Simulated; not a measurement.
The starting structures come from a database of crystals and need not be the phases stable at ambient conditions.

 Where the default PAW files enter, the runs use the earlier of the program's two default sets.

Data:

```
MgSe
1.0
    3.86607     0.00000     0.00000
    0.00000     3.86607     0.00000
    1.93304    -1.93304     2.73373
Mg Se
1 1
Direct
  0.00000   0.00000   0.00000
  0.50000   0.50000   0.00000
```

Space group of this cell: Fm-3m, rock salt. The cell is taken as given.

These are r2SCAN (plane waves, PAW) values and carry that method's errors.

The current runs along the normal of the first two printed vectors; no spin-orbit coupling. Scaled by the factor s: all lengths (ions clamped). Meshes 12×12×12 and 8×8 across the current in all rows.

```json
[
 {"s": "0.98", "mean pressure (GPa)": "4.8", "slowest mid-gap decay constant κ (1/Å)": "?"},
 {"s": "1.00", "mean pressure (GPa)": "0.2", "slowest mid-gap decay constant κ (1/Å)": "0.197"},
 {"s": "1.02", "mean pressure (GPa)": "-3.3", "slowest mid-gap decay constant κ (1/Å)": "0.183"}
]
```

**Question.** Take the slope of the slowest mid-gap decay constant κ against ln s from the two given rows, extrapolate to s = 0.98, and say what the run there gives.

**Answer.** Slope = (0.183 − 0.197) / ln 1.02 = -0.707 1/Å. The line gives 0.197 + (-0.707) × ln 0.98 = 0.211 1/Å. The run gives 0.210 1/Å, 0.001 1/Å under the line, 9 % of the predicted step.
